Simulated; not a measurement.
Unnamed-code run on K4Br2O (I4mm, 7 atoms in the cell): self-consistent single point

Method: PBEsol, default PAW files made with PBE (plane waves; the unnamed code).

This input was run:

Unnamed-code input:
```yaml
crystal:
  lattice:
    - [-2.58411600, 2.58411600, 8.29099400]
    - [2.58411600, -2.58411600, 8.29099400]
    - [2.58411600, 2.58411600, -8.29099400]
  atoms:
    - { symbol: K, position: [0.15786500, 0.15786500, 0.00000000] }
    - { symbol: K, position: [0.84515000, 0.84515000, 0.00000000] }
    - { symbol: K, position: [0.50000000, 0.00000000, 0.50000000] }
    - { symbol: K, position: [0.00000000, 0.50000000, 0.50000000] }
    - { symbol: Br, position: [0.35585000, 0.35585000, 0.00000000] }
    - { symbol: Br, position: [0.64415000, 0.64415000, 0.00000000] }
    - { symbol: O, position: [0.00000000, 0.00000000, 0.00000000] }
basis:
  ecutwfc: 420.0
kpoints:
  mp_grid:
    grid: [5, 5, 5]
hamiltonian:
  xc: pbesol
  pseudopotentials:
    kind: paw
scf:
  occupations:
    method: fixed
output:
  forces: true
  eigenvalues: true
  stress: true
```

Output, abridged:

```
WARN dft: RAYON_NUM_THREADS=1 ignored (pool sized by the plan → 1); use --threads N
basis.fft_grid_basis auto: the FFT boxes are laid along the combinations [[1, 0, 1], [0, 1, 1], [0, 0, 1]] of the cell's own vectors, 5.168, 5.168 and 9.061 Å …
Pseudopotentials: kind: paw
Pseudopotential: K, paw, valence charge 9
Pseudopotential: Br, paw, valence charge 7
Pseudopotential: O, paw, valence charge 6
Crystal: 7 atoms, lattice volume = 221.458 Å³
Basis set: ecut = 420 eV, 4339 PW (Γ), FFT grids on a1+a3, a2+a3, a3, exchange–correlation on 72×72×128 points (8 copies of the dense FFT grid, shifted against one another)
Bands: 35, of which v1, the nominal top of the filled ones, is band 28 counted from 1 (27 counted from 0)
Symmetry: 8 space group operations
Space group: I4mm (ITA 107), of the structure as read, at distance tolerance 6.1e-5 Å
k-points: 18 of 125 (time reversal used)
PAW frozen core: K, regenerated for the run's functional, and the local potential with it
PAW frozen core: Br, regenerated for the run's functional, and the local potential with it
PAW frozen core: O, regenerated for the run's functional, and the local potential with it
Initial density: superposition of atomic densities (neutral atoms: chi_scale 0, normalization atom), corrected by the library's trained network
Initial wavefunctions: pseudopotential atomic-orbital guess
Eigensolver: davidson
Functional: x = pbesol(κ = 0.804, μ = 0.12345679012345678), c = pbesol(β = 0.046)
SCF iter   1: F=—  HF=-12105.598795 eV  |F-HF|=—  |Δ(HF+E_count)|=         —  Δρ=6.95e-3  dr2=1.12e-1  ethr=1.77e-3  ⟨swp⟩=5.1  Hψ=2440  notcnv=0  defer=81
all-band conjugate gradients solve this SCF's bands
preconditioner: auto → Resta (q_TF=auto, 2.170 Å⁻¹)
SCF iter   2: F=—  HF=-12105.585859 eV  |F-HF|=—  |Δ(HF+E_count)|=   1.29e-2  Δρ=5.34e-3  dr2=5.64e-2  ethr=2.01e-4  ⟨swp⟩=2.1  Hψ=1219  notcnv=0  defer=87
SCF iter   3: F=—  HF=-12105.575133 eV  |F-HF|=—  |Δ(HF+E_count)|=   1.07e-2  Δρ=9.04e-4  dr2=1.80e-3  ethr=1.01e-4  ⟨swp⟩=2.0  Hψ=982  notcnv=0  defer=79
SCF iter   4: F=—  HF=-12105.575273 eV  |F-HF|=—  |Δ(HF+E_count)|=   1.41e-4  Δρ=1.96e-4  dr2=9.43e-5  ethr=3.22e-6  ⟨swp⟩=2.8  Hψ=1298  notcnv=0  defer=90
SCF iter   5: F=—  HF=-12105.575487 eV  |F-HF|=—  |Δ(HF+E_count)|=   2.13e-4  Δρ=4.42e-5  dr2=8.58e-6  ethr=1.68e-7  ⟨swp⟩=2.4  Hψ=1053  notcnv=0  defer=89
SCF iter   6: F=—  HF=-12105.575492 eV  |F-HF|=—  |Δ(HF+E_count)|=   4.68e-6  Δρ=1.55e-5  dr2=5.17e-7  ethr=1.53e-8  ⟨swp⟩=2.1  Hψ=975  notcnv=0  defer=90
SCF iter   7: F=-12105.575493 eV  HF=-12105.575493 eV  |F-HF|=7.98e-8  |Δ(HF+E_count)|=   1.30e-6  Δρ=2.75e-6  dr2=3.15e-8  ethr=1.79e-10  ⟨swp⟩=16.7  Hψ=4195  notcnv=0
SCF 1 converged in 7 iterations: F = -12105.575493 eV  dr2 = 3.15e-8
SCF converged after 7 iterations
Free energy (F): -12105.575493 eV
Harris-Foulkes:  -12105.575493 eV  (|F-HF|=7.98e-8)
Internal energy: -12105.575493 eV  (E = F + TS)
E sigma→0 (E₀):  -12105.575493 eV
Fermi energy:    4.121075 eV
--- Per-component energies (eV) ---
  E_band       = -474.646089
  E_kinetic    = 1457.960637
  E_local      = -3671.237245  (includes V_loc(G=0)·N_el)
  E_nonlocal   = 243.576535
  E_hartree    = 1314.812060
  E_xc         = -1132.133439
  E_vxc        = -958.827931  (∫ρ·V_xc dr)
  E_paw        = -7604.492630  (= ΣΔE_a)
  E_vpaw       = -175.746901  (= ΣTr[D̂ρ^β])
  E_aug_tail   = 0.002368  (compensation charges beyond the density's cutoff)
  E_ewald      = -2714.715149
  E_core_change = 0.651369  (= ΣΔE_core)
  E_smearing   = -0.000000  (= −TS)
  E_closure    = -0.000000  (closes the sum)
  Σ components = -12105.575493   (vs F -12105.575493, Δ=0.00e0)
--- Forces (eV/Å), atoms counted from 1 ---
  atom   1  K     -0.00000000     0.00000000    -0.21225842
  atom   2  K      0.00000000    -0.00000000     0.09326845
  atom   3  K      0.00000000    -0.00000000     0.02416591
  atom   4  K     -0.00000000    -0.00000000     0.02416591
  atom   5  Br    -0.00000000     0.00000000     0.02308191
  atom   6  Br     0.00000000     0.00000000     0.01224696
  atom   7  O      0.00000000    -0.00000000     0.03532509
  max |Σ_I F_I| component: 4.18e-6 eV/Å
--- Stress (GPa, compression-positive) ---
       -0.525214       0.000000      -0.000000
        0.000000      -0.525214       0.000000
       -0.000000      -0.000000      -0.809299
  P = ⅓ Tr σ = -0.6199 GPa (-6.199 kbar)
  The stress holds the Pulay correction. Without it, at fixed plane waves, as pw.x and ABINIT print it: P = -0.6835 GPa
--- Band table (eV; the first three rows and the last of 18) ---
  k-point 0: bands = ["-26.4377", "-26.3991", "-25.4966", "-25.4266", "-11.2988", "-11.2597", "-10.8157", "-10.0799", "-10.0799", "-10.0494", "-10.0494", "-9.8693", "-9.4344", "-9.2572", "-9.2572", "-9.1881", "-9.1617", "-8.8096", "-8.8096", [...]
  k-point 1: bands = ["-26.4372", "-26.3986", "-25.4841", "-25.4382", "-11.3105", "-11.2735", "-11.0049", "-10.0883", "-10.0590", "-10.0533", "-10.0292", "-9.8697", "-9.5505", "-9.2450", "-9.1929", "-9.1714", "-9.1484", "-8.7673", "-8.5382", [...]
  k-point 2: bands = ["-26.4365", "-26.3979", "-25.4636", "-25.4569", "-11.3428", "-11.2525", "-11.2239", "-10.1070", "-10.0865", "-10.0568", "-10.0568", "-9.8703", "-9.6027", "-9.3268", "-9.1909", "-9.1867", "-8.9960", "-8.6620", "-8.1632", [...]
  k-point 17: bands = ["-26.4374", "-26.3989", "-25.4897", "-25.4330", "-11.3083", "-11.2730", "-10.8938", "-10.0829", "-10.0675", "-10.0428", "-10.0353", "-9.9297", "-9.4833", "-9.2350", "-9.2068", "-9.1708", "-9.1619", "-8.8349", "-8.6307", [...]
```

The run converged in 7 iterations.

The starting cell comes from a database of computed structures (which also holds hypothetical and non-ambient phases and stackings), without a prior relaxation at this level. Its lattice was rescaled by up to half a per cent. One atom was moved a little off its site on purpose. The unnamed code's pressure includes its estimate of the finite-basis (Pulay) stress.
